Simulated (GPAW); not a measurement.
Input and output of a self-consistent single point for VOF (R-3m, 6 atoms in the cell) (GPAW)

Method: LDA (Perdew-Wang 92), GPAW PAW datasets LDA (gpaw-data 1.0.1) (plane waves; GPAW 25.7.0).

This input was run:

```python
from ase import Atoms
from ase.units import GPa
from gpaw import GPAW, PW, FermiDirac

atoms = Atoms(['V', 'V', 'O', 'O', 'F', 'F'],
              cell=[[1.720395, 0.993271, 6.020310],
                    [-1.720395, 0.993271, 6.020310],
                    [0.000000, -1.986541, 6.020310]],
              positions=[[0.000000, 0.000000, 4.324870],
                         [0.000000, 0.000001, 13.736060],
                         [0.000000, 0.000000, 2.255991],
                         [0.000000, 0.000001, 15.804939],
                         [-0.000000, 0.000000, 6.743102],
                         [-0.000000, 0.000001, 11.317828]],
              pbc=True)

atoms.set_initial_magnetic_moments([2.0, 2.0, 0.0, 0.0, 0.0, 0.0])

calc = GPAW(spinpol=True,
            mode=PW(950),
            xc='LDA',
            kpts={'size': (6, 6, 6), 'gamma': True},
            occupations=FermiDirac(0.02),
            nbands=-6,
            convergence={'bands': -4},
            symmetry={'symmorphic': False, 'tolerance': 0.0005},
            maxiter=100)

atoms.calc = calc

energy = atoms.get_potential_energy()
print('Energy (eV):', round(energy, 6))
forces = atoms.get_forces()
print('Forces (eV/Ang):')
print(forces.round(5))
stress = atoms.get_stress()
print('Stress (GPa, Voigt):', (stress / GPa).round(4))
```

Output (repeated stretches shortened):

```
Input parameters:
  convergence: {bands: -4}
  kpts: {gamma: True,
         size: (6, 6, 6)}
  maxiter: 100
  mode: {ecut: 950.0,
         name: pw}
  nbands: -6
  occupations: {fixmagmom: False,
                name: fermi-dirac,
                width: 0.02}
  spinpol: True
  symmetry: {symmorphic: False,
             tolerance: 0.0005}

species:
  V:
    name: Vanadium
    Z: 23.0
    valence: 13
    core: 10
    charge: 0.0
    file: V.LDA.gz

    # Using partial waves for V as LCAO basis

  O:
    name: Oxygen
    Z: 8.0
    valence: 6
    core: 2
    charge: 0.0
    file: O.LDA.gz

    # Using partial waves for O as LCAO basis

  F:
    name: Fluorine
    Z: 9.0
    valence: 7
    core: 2
    charge: 0.0
    file: F.LDA.gz

    # Using partial waves for F as LCAO basis

Reference energy: -60988.937390  # eV

Spin-polarized calculation.
Initial magnetic moment: 4.000000

Convergence criteria:
 Maximum [total energy] change in last 3 cyles: 0.0005 eV / valence electron
 Maximum integral of absolute [dens]ity change: 0.0001 electrons / valence electron
 Maximum integral of absolute [eigenst]ate change: 4e-08 eV^2 / valence electron
 Maximum number of scf [iter]ations: 100

Symmetries present (total): 12
Symmetries with fractional translations: 0
216 k-points: 6 x 6 x 6 Monkhorst-Pack grid + [1/12,1/12,1/12]
32 k-points in the irreducible part of the Brillouin zone
       k-points in crystal coordinates                weights
   0:     0.00000000    0.00000000    0.00000000          1/216
   1:     0.16666667    0.00000000   -0.16666667          6/216
   2:     0.16666667    0.00000000    0.00000000          6/216
   [... 7 lines left out ...]
          ...
  31:     0.50000000    0.50000000    0.50000000          1/216

Wave functions: Plane wave expansion
  Cutoff energy: 950.000 eV
  Number of coefficients (min, max): 4075, 4128
  Pulay-stress correction: 0.000000 eV/Ang^3 (de/decut=0.000000)

Occupation numbers: Fermi-Dirac:
  width: 0.0200  # eV

Eigensolver

Densities:
  Coarse grid: 48*48*48 grid
  Fine grid: 96*96*96 grid
  Total Charge: 0.000000

Density mixing:
  Method: difference
  Backend: pulay
  Linear mixing parameter: 0.05
  old densities: 5
  Damping of long wavelength oscillations: 50

Hamiltonian:
  XC and Coulomb potentials evaluated on a 96*96*96 grid
  External potential:
    NoExternalPotential

Number of atoms: 6
Number of atomic orbitals: 42
Number of bands in calculation: 34
Number of valence electrons: 52
Bands to converge: 30

Density initialized from atomic densities
  34 bands from LCAO basis set

Atomic positions and initial magnetic moments

Positions:
   0 V      0.000000    0.000000    4.324870    ( 0.0000,  0.0000,  2.0000)
   1 V      0.000000    0.000001   13.736060    ( 0.0000,  0.0000,  2.0000)
   2 O      0.000000    0.000000    2.255991    ( 0.0000,  0.0000,  0.0000)
   3 O      0.000000    0.000001   15.804939    ( 0.0000,  0.0000,  0.0000)
   4 F     -0.000000    0.000000    6.743102    ( 0.0000,  0.0000,  0.0000)
   5 F     -0.000000    0.000001   11.317828    ( 0.0000,  0.0000,  0.0000)

Unit cell:
           periodic     x           y           z      points  spacing
  1. axis:    yes    1.720395    0.993271    6.020310    48     0.0613
  2. axis:    yes   -1.720395    0.993271    6.020310    48     0.0613
  3. axis:    yes    0.000000   -1.986541    6.020310    48     0.0613

  Lengths:   6.339596   6.339596   6.339596
  Angles:   31.491969  31.491969  31.491965

Effective grid spacing dv^(1/3) = 0.0823

     iter     time        total  log10-change:  magmom
                         energy   eigst   dens
iter:   1 --:--:--   -53.132967   +0.58           +4.0023
iter:   2 --:--:--   -52.292060   -0.44  -1.14    +4.0007
iter:   3 --:--:--   -49.833736   -0.23  -1.20    +4.0000
iter:   4 --:--:--   -49.908660   -1.54  -1.50    +4.0001
iter:   5 --:--:--   -50.153776   -1.15  -1.51    +4.0000
iter:   6 --:--:--   -49.777040   -1.32  -1.75    +4.0000
iter:   7 --:--:--   -49.797137   -1.53  -2.14    +4.0000
iter:   8 --:--:--   -49.756914   -1.99  -2.10    +4.0000
iter:   9 --:--:--   -49.756149   -2.73  -2.60    +4.0000
iter:  10 --:--:--   -49.752867c  -2.74  -2.63    +4.0000
iter:  11 --:--:--   -49.751836c  -3.33  -2.99    +4.0000
iter:  12 --:--:--   -49.751928c  -3.89  -3.32    +4.0000
iter:  13 --:--:--   -49.751921c  -4.91  -3.37    +4.0000
iter:  14 --:--:--   -49.751798c  -4.46  -3.41    +4.0000
iter:  15 --:--:--   -49.751764c  -5.00  -3.66    +4.0000
iter:  16 --:--:--   -49.751777c  -5.17  -3.75    +4.0000
iter:  17 --:--:--   -49.751764c  -6.11  -3.89    +4.0000
iter:  18 --:--:--   -49.751767c  -5.86  -4.01c   +4.0000
iter:  19 --:--:--   -49.751770c  -6.23  -4.09c   +4.0000
iter:  20 --:--:--   -49.751766c  -6.85  -4.12c   +4.0000
iter:  21 --:--:--   -49.751758c  -5.80  -4.18c   +4.0000
iter:  22 --:--:--   -49.751757c  -6.68  -4.35c   +4.0000
iter:  23 --:--:--   -49.751757c  -6.84  -4.41c   +4.0000
iter:  24 --:--:--   -49.751757c  -6.66  -4.59c   +4.0000
iter:  25 --:--:--   -49.751757c  -7.58c -4.65c   +4.0000

Converged after 25 iterations.

Dipole moment: (0.000000, -0.000000, -0.000000) |e|*Ang

Total magnetic moment: (0.000000, 0.000000, 4.000000)
Local magnetic moments:
   0 V  ( 0.000000,  0.000000,  1.879408)
   1 V  ( 0.000000,  0.000000,  1.879408)
   2 O  ( 0.000000,  0.000000, -0.059793)
   3 O  ( 0.000000,  0.000000, -0.059793)
   4 F  ( 0.000000,  0.000000, -0.003792)
   5 F  ( 0.000000,  0.000000, -0.003792)

Energy contributions relative to reference atoms: (reference = -60988.937390)

Kinetic:        +15.240722
Potential:      -20.930601
External:        +0.000000
XC:             -44.491720
Entropy (-ST):   -0.000000
Local:           +0.429843
SIC:             +0.000000
--------------------------
Free energy:    -49.751757
Extrapolated:   -49.751757

Spin contamination: 0.170366 electrons
Showing only first 2 kpts
                      Up                     Down
 Kpt  Band  Eigenvalues  Occupancy  Eigenvalues  Occupancy
  0    24      5.97050    1.00000      8.06345    0.00000
  0    25      5.97393    1.00000      8.06371    0.00000
  0    26      6.35674    1.00000      8.33434    0.00000
  0    27      6.36401    1.00000      8.33499    0.00000

  1    24      6.15941    1.00000      8.11003    0.00000
  1    25      6.43148    1.00000      8.40330    0.00000
  1    26      6.53026    1.00000      8.43970    0.00000
  1    27      6.61091    1.00000      8.58237    0.00000

Fermi level: 7.05354

Gap: 0.485 eV
Transition (v -> c):
  (s=0, k=20, n=27, [0.50, 0.17, -0.17]) -> (s=0, k=0, n=28, [0.00, 0.00, 0.00])
Direct/indirect transitions are different
Direct gap: 0.627 eV
Transition at: (s=0, k=11, n=27, [0.33, 0.17, -0.17])
Energy (eV): -49.751757

Forces in eV/Ang:
  0 V     0.00000   -0.00000   -0.51986
  1 V     0.00000    0.00000    0.51986
  2 O     0.00000    0.00000    0.17720
  3 O     0.00000   -0.00000   -0.17720
  4 F     0.00000    0.00000    0.26630
  5 F     0.00000   -0.00000   -0.26630

Stress tensor:
     0.134698    -0.000000     0.000000
    -0.000000     0.134698    -0.000000
     0.000000    -0.000000     0.122882
Stress (GPa, Voigt): [21.5811 21.5811 19.6878 -0.      0.     -0.    ]
```

The run converged in 25 iterations. GPAW prints stress with tension positive.

At such cutoffs GPAW's stress carries a finite-basis (Pulay) error, which enters relaxed cells too; its log prints stress with tension positive.

The starting cell comes from a database of computed structures (which also holds hypothetical and non-ambient phases and stackings), without a prior relaxation at this level. The magnetic order is the one reached from the typed start; others were not searched systematically.

Cost on one core of a shared machine: roughly 20 min.
